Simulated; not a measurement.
The reference is AgBr in the rock salt structure (space group Fm-3m, No. 225; a = 5.785 Å).

The values are results of r2SCAN, without spin-orbit coupling, not measurements.

Base values:

```
Property                               Result
-----------------------------  --------------
Smallest direct gap                   3.20 eV
Width of the top valence band         2.21 eV
Pressure                             0.00 GPa
Electron mass                  0.22 mₑ (at Γ)
```

Modification: every lattice vector is shortened by 3.71 %, atoms relaxed at fixed cell.

Estimate the effect on the smallest direct gap.

The smallest direct gap rises by 0.46 eV (3.20 eV → 3.66 eV).

Predict the new width of the top valence band.

The width of the top valence band goes up by 0.315 eV to 2.53 eV.

What happens to the pressure?

The pressure goes from zero to 6.93 GPa.

Estimate the effect on the electron mass.

The electron mass goes from 0.22 mₑ (at Γ) to 0.21 mₑ (at Γ).

Predict the new energy relative to the base.

The energy increases by 50 meV/atom.

The cells carry an imposed strain or load. Effective masses come from finite differences of ±0.01 Å⁻¹. No phonon test of stability was made.
